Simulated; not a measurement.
**WS2: pressure series**

The parent structure is WS2 (space group P6_3/mmc, No. 194; layered, stacked along the Cartesian z axis).

```xyz
6
Lattice="3.1147 0.0000 0.0000 -1.5574 2.6974 0.0000 0.0000 0.0000 11.7724" Properties=species:S:1:pos:R:3 pbc="T T T"
W      1.5574     0.8991     2.9431
W      0.0000     1.7983     8.8293
S      1.5574     0.8991    10.4014
S      0.0000     1.7983     4.5152
S      0.0000     1.7983     1.3709
S      1.5574     0.8991     7.2571
```

Cell and atoms are relaxed at each pressure.

The values are results of PBEsol-D3(BJ)/PAW, scalar-relativistic without spin-orbit coupling, not measurements.

| P (GPa) | V (Å³/atom) |
|---|---|
| -2.01 | 17.061 |
| -0.99 | 16.740 |
| 0.30 | 16.416 |
| 0.70 | 16.329 |
| 1.49 | 16.167 |
| 3.00 | 15.901 |
| 4.99 | 15.596 |
| 7.50 | 15.270 |
| 10.00 | 14.988 |

A third-order Birch–Murnaghan fit to these points gives V₀ = 16.49 Å³/atom, B₀ = 70 GPa and B₀′ = 8.9. At pressure 10 GPa the volume is 90.9 % of V₀.

Between the base and pressure 7.5 GPa the gap moves from 0.65 eV to 0.31 eV, a mean slope of -45 meV/GPa.

Spin-orbit coupling, missing from the scalar runs, can matter with W. Load acts through the strain it causes; cell and atoms are relaxed under it. Whether these cells are dynamically stable was not tested. No other phases were tried under pressure.
